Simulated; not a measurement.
Input of the mobility step, PBEsol, finite-displacement electron-phonon coupling, linearised Boltzmann equation, C (Fd-3m). Condition of this run: hydrostatic pressure 25 GPa (the target of the relaxation).

Input:
```
crystal:
  lattice:
    - [0.0, 1.7471444697, 1.7471444697]
    - [1.7471444697, 0.0, 1.7471444697]
    - [1.7471444697, 1.7471444697, 0.0]
  atoms:
    - { symbol: C, position: [0.0, 0.0, 0.0] }
    - { symbol: C, position: [0.25, 0.25, 0.25] }
kpoints:
  mp_grid: { grid: [8, 8, 8] }
hamiltonian:
  xc: pbesol
  pseudopotentials: { kind: paw }
scf:
  occupations: { method: fixed }
phonons:
  supercell: [4, 4, 4]
  carrier_mobility: { temperatures: [150, 200, 250, 300, 350, 400, 500, 600] }
```

An excerpt of its output:

```
--- Carrier mobility (electrons): potentials and phonons of a 4×4×4 supercell ---
  scattering by the run's harmonic phonons alone; scattering by impurities, by other carriers and their screening is left out, and so is spin–orbit coupling
  band edge at 18.5762 eV
  valley at (0.0000 0.3667 0.3667), 6 points alike, 0.00 meV above the edge
  a displaced site's charge and quadrupole, each over the dielectric constant: up to 0.000 e and 0.205 e·Å; the charges' sum missed by 0.135 e
  the run chose the mesh 120×120×120 (1.4 steps from a valley's bottom to the thermal energy of 150 K, as the couplings on a denser one leave too little of the memory); type phonons.carrier_mobility.mesh for another
  mobility, cm²/(V·s), of a tensor a third of its trace; what the velocities' spread within the cells of the mesh adds; mean energy transported, in kT; Lorenz number, in (k/e)²:
           mesh  steps/k_T     T (K)         cm⁻³     solution         MRTA        SERTA  in cells    energy    Lorenz
    120×120×120       1.40    150.00          few     5.4610e3     5.4383e3     5.3299e3    8.75 %     1.964     1.921
    120×120×120       1.61    200.00          few     3.4258e3     3.4133e3     3.3437e3    6.58 %     1.963     1.876
    120×120×120       1.80    250.00          few     2.3528e3     2.3445e3     2.2979e3    5.26 %     1.950     1.775
    120×120×120       1.97    300.00          few     1.6885e3     1.6826e3     1.6510e3    4.36 %     1.927     1.637
    120×120×120       2.13    350.00          few     1.2416e3     1.2371e3     1.2158e3    3.71 %     1.897     1.490
    120×120×120       2.28    400.00          few     9.3003e2     9.2659e2     9.1223e2    3.24 %     1.861     1.360
    120×120×120       2.55    500.00          few     5.5041e2     5.4834e2     5.4170e2    2.61 %     1.785     1.182
    120×120×120       2.79    600.00          few     3.4966e2     3.4841e2     3.4515e2    2.21 %     1.721     1.108
       60×60×60       0.70    150.00          few     6.0026e3     5.9719e3     5.9689e3   33.94 %     1.852     1.897
       60×60×60       0.81    200.00          few     3.6385e3     3.6226e3     3.6155e3   26.30 %     1.885     1.878
       60×60×60       0.90    250.00          few     2.4493e3     2.4393e3     2.4321e3   21.26 %     1.897     1.787
       60×60×60       0.99    300.00          few     1.7343e3     1.7275e3     1.7213e3   17.66 %     1.892     1.649
       60×60×60       1.07    350.00          few     1.2640e3     1.2591e3     1.2542e3   15.02 %     1.873     1.500
       60×60×60       1.14    400.00          few     9.4124e2     9.3752e2     9.3394e2   13.06 %     1.845     1.366
       60×60×60       1.27    500.00          few     5.5351e2     5.5134e2     5.4960e2   10.46 %     1.778     1.184
       60×60×60       1.40    600.00          few     3.5060e2     3.4932e2     3.4851e2    8.85 %     1.717     1.109
  SERTA leaves out what is scattered into a state
  not converged in the mesh: from the mesh of half the divisions the mobility moves by up to 9.92 %; 8.7 % of it stand in the velocities' spread within the cells; MRTA moves by up to 9.81 %; SERTA moves by up to 11.99 % and is not to be used
  the changes of the potential over all sites missed a rigid shift's by 0.00 % (the site terms' by 0.43 %)
  the long waves of the potentials, up to 0.779 1/Å, are read off 3 elongated supercells
  the phonons are corrected at the wavevectors of the elongated supercells: the repeat alone misses a frequency there by up to 2.82 %, and what leaves one of them out by up to 1.73 %
```

Scattering by harmonic phonons alone: no impurities, screening or carrier-carrier scattering, bands fixed at 0 K. From a coarser fine mesh the mobilities move by up to 9.92 %, most at 150 K, so they are not converged in the mesh. The mesh was bound by memory.
